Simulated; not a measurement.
Worked example: relaxation of the atoms of hcp Sr with one atom displaced (P-3m1, 2 atoms in the cell).

Method of the run: LDA (PW92), default PAW files made with PBE (plane waves).

The change in words: one atom moved by 0.15 angstrom; relax: default → atoms; relax.f_tol: default → 0.1 eV/Å. Reference geometry:
```yaml
crystal:
  lattice:
    - [4.28830, 0.00000, 0.00000]
    - [-2.14415, 3.71377, 0.00000]
    - [0.00000, 0.00000, 7.02343]
  atoms:
    - { symbol: Sr, position: [0.33333, 0.66667, 0.25000] }
    - { symbol: Sr, position: [0.66667, 0.33333, 0.75000] }
```

Reference input (self-consistent single point, DFT, LDA (PW92), plane waves, default PAW files made with PBE): basis.ecutwfc = 420 eV; kpoints.mp_grid.grid = 9 9 5; hamiltonian.xc = lda; hamiltonian.pseudopotentials = {kind: paw} (the program's default PAW files); scf.occupations.method = gaussian; scf.occupations.width = 0.1 eV. This run's input differs from it in these lines:

```diff
@@ -6,3 +6,3 @@
   atoms:
-    - { symbol: Sr, position: [0.333333, 0.666667, 0.250000] }
+    - { symbol: Sr, position: [0.333333, 0.666667, 0.271357] }
     - { symbol: Sr, position: [0.666667, 0.333333, 0.750000] }
@@ -17,2 +17,4 @@
   occupations: { method: gaussian, width: 0.1 }
+relax:
+  f_tol: 0.1
 output:
```

Output, abridged:

```
   [... SCF lines of the steps left out ...]
relax step   1: F+E_penalty+E_count = -6888.54148684 eV  Δ(F+E_penalty+E_count) = +0.000e0 eV  max|allowed force component| = 1.535e-1 eV/Å  Δτ_max = 0.0000 Å  (6 SCF iters, dr2 threshold 1.00e-4 eV, accepted)
relax step   2: F+E_penalty+E_count = -6888.54865851 eV  Δ(F+E_penalty+E_count) = -7.172e-3 eV  max|allowed force component| = 9.341e-2 eV/Å  Δτ_max = 0.0291 Å  (7 SCF iters, accepted)
the relaxation is at rest under the 12 symmetry operations that the run kept from its start: a minimum is not shown …
Free energy (F): -6888.548659 eV
Internal energy: -6888.535331 eV  (E = F + TS)
E sigma→0 (E₀):  -6888.541995 eV
Entropy (-TS):   -0.013328 eV (-6.664 meV/atom)
Fermi energy:    4.772042 eV
--- Forces (eV/Å), atoms counted from 1 ---
  atom   1  Sr     0.00000000    -0.00000000    -0.09341139
  atom   2  Sr     0.00000000     0.00000000     0.09341139
--- Stress (GPa, compression-positive) ---
       -1.399572      -0.000000       0.000000
       -0.000000      -1.399572      -0.000000
        0.000000      -0.000000      -1.416263
  P = ⅓ Tr σ = -1.4051 GPa (-14.051 kbar)
   [... lines left out ...]
--- Relaxed structure (2 steps of the walk, 2 accepted, 0 SCFs on fresh bases) ---
  F+E_penalty+E_count = -6888.54865851 eV   max|allowed force component| = 9.341e-2 eV/Å
  atoms:
    - { symbol: Sr, position: [0.33333333333333337, 0.6666666666666667, 0.26721554102257966] }
    - { symbol: Sr, position: [0.6666666666666666, 0.33333333333333337, 0.7541414589774202] }
```

The run met its loose force threshold of 0.1 eV/Å.  The full log also holds: “iter 4 did not close the SCF: its close was put off for the readings that it lacked (scf_convergence_deferred on its scf_iter line)”. The full log also holds: “iter 5 did not close the SCF: its close was put off for the readings that it lacked (scf_convergence_deferred on its scf_iter line)”.

Summary of the result:
| Quantity | Value |
|---|---|
| Free energy E − TS (on the zero of these files) | -6888.5487 eV |
| Fermi level (on the code's own zero) | 4.77 eV |
| Pressure | -1.41 GPa |
| Largest force (vector length) | 0.093 eV/Å |
| Relaxation steps | 2 |

The starting cell comes from a database of computed structures (which also holds hypothetical and non-ambient phases and stackings), without a prior relaxation at this level. Its lattice was rescaled by up to half a per cent. For this run, on top of that: one atom moved by 0.15 angstrom. The loose force threshold stopped the relaxation early: the atoms are still well short of the hcp arrangement of the reference geometry, and the remaining force pulls them towards it. The end is thus not a minimum, and P-3m1 is not a relaxed phase of Sr here. The program's pressure includes its estimate of the finite-basis (Pulay) stress.

Keys are those of the program.
